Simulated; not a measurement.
# Amorphous Si28C16N24H16

It comes from a melt-quench run on a machine-learned potential (CHGNet), relaxed afterwards by DFT. N atoms were pushed apart under 1.9 Å during the dynamics, to hinder bonds among them. The hot cell started wider than the set density and was brought back towards it in steps. It is the lowest in DFT energy of 2 quenches. It is a model cell: composition and starting density were chosen by hand, and all elements were melted together. No dispersion term was used.

Methods: PBE, scalar-relativistic without spin-orbit coupling; r2SCAN, scalar-relativistic without spin-orbit coupling; HSE06, scalar-relativistic without spin-orbit coupling. Geometry, pressure, stress and energy are those of the PBE run. Its sampling: a 2×2×2 Γ-centred mesh; Fermi-Dirac width 0.02 eV; no spin polarisation. Other functionals are single points at the zone centre (r2SCAN at 500 eV; exact exchange cut at the cell's faces), free to take moments where seeds were set. So small a spacing is near the smearing width and the bands' dispersion over the mesh, so it is a value of this cell and mesh.

- Number of atoms in the cell = 84
- Density (held, not predicted) = 2.23 g/cm³
- Volume per atom = 11.78 Å³
- Pressure on a 2×2×2 Γ-centred mesh = -1.18 GPa
- Largest force and stress component on that mesh (the relaxation ran on the zone centre alone) = 0.26 eV/Å and 3.3 GPa
- Energy relative to beta Si3N4 + 6H silicon carbide + CH4 gas + graphite (lowest mix at this level among the phases computed, not always the ambient ones) = 0.679 eV/atom
- Gap on a 2×2×2 Γ-centred mesh (PBE) = 0.10 eV
- Gap at the zone centre (PBE) = 0.36 eV
- Level spacing at the Fermi energy at the zone centre (r2SCAN, a state with unpaired spins) = 0.50 eV
- Level spacing at the Fermi energy at the zone centre (HSE06, a state with unpaired spins) = 0.84 eV

Bonds are counted up to Si-Si 2.60 Å, Si-C 2.19 Å, Si-N 2.14 Å, Si-H 1.70 Å, C-C 1.78 Å, C-N 1.64 Å, C-H 1.32 Å, N-N 1.70 Å, N-H 1.30 Å, H-H 0.90 Å. Two cations that share two anions don't count as bonded, nor two that share one unless they lie closer than Si-Si 2.38 Å, Si-C 2.00 Å, C-C 1.63 Å.

```json
{
 "Mean coordination of Si": "3.71 (1 with 2, 6 with 3, 21 with 4)",
 "Mean coordination of C": "3.31 (11 with 3, 5 with 4)",
 "Mean coordination of N": "2.96 (3 with 2, 19 with 3, 2 with 4)",
 "Mean coordination of H": "1.00 (16 with 1)",
 "Mean Si-N bond": "1.796 Å (spread 0.063 Å, 57 counted)",
 "Mean Si-C bond": "1.944 Å (spread 0.089 Å, 26 counted)"
}
```

Its density started from a set value of 2.23 g/cm³. The simulated quench (nominally 630 K/ps over its main leg) is rapid and tends to freeze in more defects than a deposited or slowly cooled glass has. A cell of this size samples the disorder only roughly. The volume was held where the preparation left it, at a PBE pressure of -1.2 GPa (tension). Stress components on the final sampling reach 3.3 GPa. On a 2×2×2 Γ-centred mesh force components of up to 0.26 eV/Å stay, since the relaxation ran on the zone centre alone. The cell holds free molecules (1 H2).
